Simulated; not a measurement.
## Variants of one calculation on InS (Pnnm, 8 atoms in the cell)

```yaml
crystal:
  lattice:
    - [4.61989, 0.00000, 0.00000]
    - [0.00000, 10.45410, 0.00000]
    - [0.00000, 0.00000, 3.88176]
  atoms:
    - { symbol: In, position: [0.37425, 0.61934, 0.50000] }
    - { symbol: In, position: [0.62575, 0.38066, 0.50000] }
    - { symbol: In, position: [0.87425, 0.88066, 0.00000] }
    - { symbol: In, position: [0.12575, 0.11934, 0.00000] }
    - { symbol: S, position: [0.53871, 0.84502, 0.50000] }
    - { symbol: S, position: [0.46129, 0.15498, 0.50000] }
    - { symbol: S, position: [0.03871, 0.65498, 0.00000] }
    - { symbol: S, position: [0.96129, 0.34502, 0.00000] }
```

Base run A: the program with PBE0, default PAW files made with PBE, self-consistent single point.

Its settings: basis.ecutwfc = 420 eV; kpoints.mp_grid.grid = 3 1 3; hamiltonian.xc = pbe0; hamiltonian.pseudopotentials = {kind: paw} (the program's default PAW files); scf.occupations.method = fixed.

The starting cell comes from a database of computed structures (which also holds hypothetical and non-ambient phases and stackings), without a prior relaxation at this level. Its lattice was rescaled by a random factor within 2.5 % of one. In the base run, with a pressure of about 4 GPa the cell is away from its equilibrium volume at this level. The program's pressure includes its estimate of the finite-basis (Pulay) stress.

ΔF is the free energy per atom less that of run A. A dash stands where there is no value to compare (another energy zero or no entropy term, no result, no spin, no clean gap, or a mesh too coarse for one). Total energies depend on the potentials, the functional and any Hubbard or dispersion term, so they are compared only between runs that share all of them.

Run A gave: pressure (GPa) 3.62; largest force (eV/Å) 0.416; gap on the mesh (eV) 3.327.

Runs:
- B: hamiltonian.xc: pbe0 → pbesol [PBEsol]
- C: hamiltonian.xc: pbe0 → hse06 [HSE06]
- D: scf.convergence.dr2_threshold: default (1e-07 eV) → 1e-08 eV
- E: scf.mixing.preconditioner: default (the program chose none) → kerker
- F: scf.mixing.algorithm: default (the program chose MSR1) → anderson; scf.mixing.beta: default → 0.5
- G: scf.exx.singularity: default → gygi_baldereschi

Question: What does run B change against A?

Answer: The pressure goes from 3.62 to 2.51 GPa, the largest force goes from 0.416 to 0.553 eV/Å and the gap on the mesh goes from 3.327 to 1.740 eV.

Question: What does run C change against A?

Answer: The pressure goes from 3.62 to 3.79 GPa, the largest force goes from 0.416 to 0.428 eV/Å and the gap on the mesh goes from 3.327 to 2.649 eV. Only the gap's change is clearly the functional's: on this coarse 3 × 1 × 3 mesh, another treatment of the exchange singularity (run G) moves PBE0's pressure and largest force by about as much as the change to HSE06 does.

| run | ΔF (meV/atom) | pressure (GPa) | largest force (eV/Å) | gap on the mesh (eV) |
|---|---|---|---|---|
| A | 0.00 | 3.62 | 0.416 | 3.327 |
| B | – | 2.51 | 0.553 | 1.740 |
| C | – | 3.79 | 0.428 | 2.649 |
| D | 0.00 | 3.62 | 0.416 | 3.327 |
| E | 0.00 | 3.62 | 0.416 | 3.327 |
| F | 0.00 | 3.62 | 0.416 | 3.327 |
| G | – | 3.45 | 0.429 | 3.394 |

Keys are those of the program.
